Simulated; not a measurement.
Cell and atoms of molten Si33N40: The frame is taken from the liquid, at a set temperature of 3300 K (mean kinetic temperature of the stretch 3465 K), run with the CHGNet potential and a short-range wall. N atoms were pushed apart under 1.9 Å during the dynamics, to hinder bonds among them. The volume is set by the preparation, not predicted. It is a model cell: composition and starting density were chosen by hand, and all elements were melted together. Formal charges leave 12 electrons over. Levels lie close to the Fermi energy in this frame, and no moments were tried. The stretch lasted under a few ps.

```xyz
73
Lattice="9.4383 0.0000 0.0000 0.0000 9.4383 0.0000 0.0000 0.0000 9.4383" Properties=species:S:1:pos:R:3 pbc="T T T"
Si     8.8181     4.0487     0.2572
Si     2.9540     0.3995     8.3620
Si     9.1718     6.0616     5.9551
Si     1.4622     8.9242     4.0208
Si     1.2625     4.3851     3.9371
Si     2.7602     9.3473     1.1831
Si     6.2188     7.0906     3.3719
Si     8.9259     1.2055     5.0884
Si     2.3189     2.0334     6.1201
Si     8.6120     9.1986     6.6352
Si     1.7940     4.6431     7.1061
Si     4.0045     2.9466     3.4485
Si     7.6508     1.1853     0.5909
Si     5.5940     4.7156     1.0682
Si     1.2121     7.9800     8.9770
Si     6.6152     4.9493     7.5923
Si     4.5126     4.0270     5.9841
Si     9.0056     8.9932     1.9836
Si     3.7411     7.2536     7.0213
Si     5.7473     8.3404     7.2478
Si     8.6370     3.3985     6.2416
Si     4.9434     7.0615     1.2374
Si     7.3690     3.9091     3.6726
Si     4.1867     8.4666     3.7427
Si     8.7808     5.4810     2.6049
Si     7.4432     6.8979     0.0581
Si     1.3873     2.4980     8.3962
Si     5.1249     1.3080     1.9675
Si     6.0966     0.4172     5.0281
Si     6.7405     2.3400     8.4144
Si     1.5854     8.1814     6.4236
Si     2.4114     4.4151     1.2186
Si     0.6042     1.8029     1.8205
N      4.0782     5.4900     6.5772
N      2.9273     7.8302     5.2504
N      0.1431     1.0364     3.2738
N      6.8044     4.2037     9.0746
N      8.0629     4.8458     6.9368
N      2.0768     6.8981     7.9812
N      8.3944     2.7552     8.1040
N      7.9560     5.4019     0.8118
N      0.1601     6.4269     3.6446
N      4.3466     2.9337     1.8493
N      7.8619     9.2325     5.0791
N      0.0996     7.6274     6.4015
N      1.3221     5.4262     5.6213
N      6.9966     5.8493     3.5467
N      4.2953     7.0423     2.9861
N      3.1643     2.0749     7.7330
N      7.6549     2.7125     4.8266
N      6.0084     3.4369     6.9505
N      8.8574     2.8553     1.3530
N      1.7966     1.5541     0.5927
N      5.7492     8.0250     5.0714
N      4.3975     0.0560     0.3670
N      0.9442     0.4590     5.6436
N      6.1571     6.5472     8.0279
N      8.8748     8.0608     0.1615
N      1.0910     3.0716     6.2599
N      6.1819     1.9709     0.6957
N      3.3572     3.1526     5.2606
N      7.1755     8.9596     7.3189
N      2.8493     9.0676     2.8790
N      1.2588     4.0640     0.0603
N      5.2511     0.3247     3.2779
N      1.5138     8.2011     1.0052
N      6.5961     7.4660     1.3854
N      9.0043     3.9853     3.7823
N      4.0481     5.3903     0.5613
N      1.4080     9.3867     7.9468
N      0.0478     8.0073     3.1929
N      4.0380     8.9232     7.6743
N      2.4351     4.1328     2.8094
```

Calculation: PBE, scalar-relativistic without spin-orbit coupling (plane waves to 420 eV, PAW). Sampling: the zone centre alone; Fermi-Dirac width 0.1 eV; no spin polarisation. One k-point is coarse where levels lie close to the Fermi energy, as here: forces can move by some tenths of an eV/Å on a denser mesh.

Question: What static pressure (without the ions' kinetic part) does the frame have on this sampling and cutoff?

Answer: 7.80 GPa

Question: Give the forces on the atoms.

Answer: 
```json
[
 {"atom": "Si1", "Fx": "-0.70", "Fy": "-0.45", "Fz": "-3.43"},
 {"atom": "Si2", "Fx": "1.76", "Fy": "4.86", "Fz": "1.17"},
 {"atom": "Si3", "Fx": "-0.03", "Fy": "-0.28", "Fz": "-1.52"},
 {"atom": "Si4", "Fx": "-0.23", "Fy": "0.30", "Fz": "-2.42"},
 {"atom": "Si5", "Fx": "-1.96", "Fy": "2.57", "Fz": "3.34"},
 {"atom": "Si6", "Fx": "-0.01", "Fy": "-0.26", "Fz": "2.20"},
 {"atom": "Si7", "Fx": "-5.53", "Fy": "6.96", "Fz": "0.51"},
 {"atom": "Si8", "Fx": "-2.47", "Fy": "2.07", "Fz": "-5.01"},
 {"atom": "Si9", "Fx": "2.62", "Fy": "-2.18", "Fz": "-0.39"},
 {"atom": "Si10", "Fx": "-0.66", "Fy": "-2.95", "Fz": "1.20"},
 {"atom": "Si11", "Fx": "2.03", "Fy": "2.32", "Fz": "-0.81"},
 {"atom": "Si12", "Fx": "-1.49", "Fy": "2.57", "Fz": "2.71"},
 {"atom": "Si13", "Fx": "3.61", "Fy": "-2.11", "Fz": "2.35"},
 {"atom": "Si14", "Fx": "0.40", "Fy": "-3.08", "Fz": "-0.68"},
 {"atom": "Si15", "Fx": "-4.96", "Fy": "-1.55", "Fz": "-4.45"},
 {"atom": "Si16", "Fx": "-5.03", "Fy": "0.38", "Fz": "1.05"},
 {"atom": "Si17", "Fx": "4.55", "Fy": "0.29", "Fz": "2.79"},
 {"atom": "Si18", "Fx": "-0.67", "Fy": "-0.47", "Fz": "-4.41"},
 {"atom": "Si19", "Fx": "-2.97", "Fy": "-3.53", "Fz": "-1.39"},
 {"atom": "Si20", "Fx": "-1.70", "Fy": "-1.99", "Fz": "-0.83"},
 {"atom": "Si21", "Fx": "-0.70", "Fy": "-3.73", "Fz": "1.25"},
 {"atom": "Si22", "Fx": "-3.81", "Fy": "-0.65", "Fz": "1.05"},
 {"atom": "Si23", "Fx": "-4.76", "Fy": "0.61", "Fz": "-0.96"},
 {"atom": "Si24", "Fx": "-1.34", "Fy": "0.99", "Fz": "4.25"},
 {"atom": "Si25", "Fx": "-3.18", "Fy": "0.45", "Fz": "-1.75"},
 {"atom": "Si26", "Fx": "2.49", "Fy": "2.08", "Fz": "-1.35"},
 {"atom": "Si27", "Fx": "0.69", "Fy": "-0.18", "Fz": "2.57"},
 {"atom": "Si28", "Fx": "-1.07", "Fy": "1.19", "Fz": "-5.39"},
 {"atom": "Si29", "Fx": "1.02", "Fy": "-1.27", "Fz": "-0.02"},
 {"atom": "Si30", "Fx": "-2.81", "Fy": "3.79", "Fz": "-1.76"},
 {"atom": "Si31", "Fx": "4.15", "Fy": "1.52", "Fz": "1.03"},
 {"atom": "Si32", "Fx": "3.50", "Fy": "1.97", "Fz": "-2.98"},
 {"atom": "Si33", "Fx": "0.00", "Fy": "0.62", "Fz": "-0.16"},
 {"atom": "N34", "Fx": "-1.47", "Fy": "1.83", "Fz": "0.87"},
 {"atom": "N35", "Fx": "-1.92", "Fy": "1.75", "Fz": "1.06"},
 {"atom": "N36", "Fx": "1.97", "Fy": "-0.62", "Fz": "-0.56"},
 {"atom": "N37", "Fx": "-2.51", "Fy": "-2.69", "Fz": "2.32"},
 {"atom": "N38", "Fx": "7.40", "Fy": "4.43", "Fz": "-5.24"},
 {"atom": "N39", "Fx": "2.21", "Fy": "-0.45", "Fz": "-2.77"},
 {"atom": "N40", "Fx": "4.14", "Fy": "-0.01", "Fz": "-0.73"},
 {"atom": "N41", "Fx": "4.29", "Fy": "1.37", "Fz": "3.03"},
 {"atom": "N42", "Fx": "1.11", "Fy": "4.38", "Fz": "0.26"},
 {"atom": "N43", "Fx": "0.59", "Fy": "-0.64", "Fz": "-1.39"},
 {"atom": "N44", "Fx": "0.58", "Fy": "3.33", "Fz": "-2.54"},
 {"atom": "N45", "Fx": "-5.33", "Fy": "-0.32", "Fz": "0.54"},
 {"atom": "N46", "Fx": "-0.68", "Fy": "-1.11", "Fz": "-0.85"},
 {"atom": "N47", "Fx": "7.03", "Fy": "-10.37", "Fz": "1.27"},
 {"atom": "N48", "Fx": "4.63", "Fy": "-3.01", "Fz": "-4.00"},
 {"atom": "N49", "Fx": "-2.97", "Fy": "-1.00", "Fz": "-0.48"},
 {"atom": "N50", "Fx": "0.61", "Fy": "-3.56", "Fz": "4.69"},
 {"atom": "N51", "Fx": "-3.62", "Fy": "-0.39", "Fz": "-1.45"},
 {"atom": "N52", "Fx": "-1.88", "Fy": "-2.66", "Fz": "1.32"},
 {"atom": "N53", "Fx": "0.25", "Fy": "-0.91", "Fz": "1.50"},
 {"atom": "N54", "Fx": "-1.83", "Fy": "0.27", "Fz": "-1.35"},
 {"atom": "N55", "Fx": "-2.87", "Fy": "0.45", "Fz": "4.28"},
 {"atom": "N56", "Fx": "4.04", "Fy": "-0.55", "Fz": "-2.10"},
 {"atom": "N57", "Fx": "1.27", "Fy": "2.73", "Fz": "1.89"},
 {"atom": "N58", "Fx": "-1.88", "Fy": "-1.68", "Fz": "-1.23"},
 {"atom": "N59", "Fx": "-5.02", "Fy": "1.83", "Fz": "0.71"},
 {"atom": "N60", "Fx": "0.77", "Fy": "-1.31", "Fz": "0.36"},
 {"atom": "N61", "Fx": "-1.48", "Fy": "-2.83", "Fz": "-3.05"},
 {"atom": "N62", "Fx": "0.06", "Fy": "1.91", "Fz": "3.76"},
 {"atom": "N63", "Fx": "-2.76", "Fy": "2.36", "Fz": "2.54"},
 {"atom": "N64", "Fx": "-1.18", "Fy": "0.49", "Fz": "-1.28"},
 {"atom": "N65", "Fx": "2.54", "Fy": "1.08", "Fz": "1.48"},
 {"atom": "N66", "Fx": "3.95", "Fy": "1.82", "Fz": "6.49"},
 {"atom": "N67", "Fx": "-2.68", "Fy": "1.27", "Fz": "2.17"},
 {"atom": "N68", "Fx": "5.53", "Fy": "3.54", "Fz": "-2.53"},
 {"atom": "N69", "Fx": "-1.07", "Fy": "0.50", "Fz": "1.13"},
 {"atom": "N70", "Fx": "-0.93", "Fy": "-1.24", "Fz": "-1.07"},
 {"atom": "N71", "Fx": "2.58", "Fy": "-3.77", "Fz": "5.20"},
 {"atom": "N72", "Fx": "5.98", "Fy": "-6.11", "Fz": "-5.25"},
 {"atom": "N73", "Fx": "-0.14", "Fy": "-0.90", "Fz": "3.26"}
]
```
(forces in eV/Å)
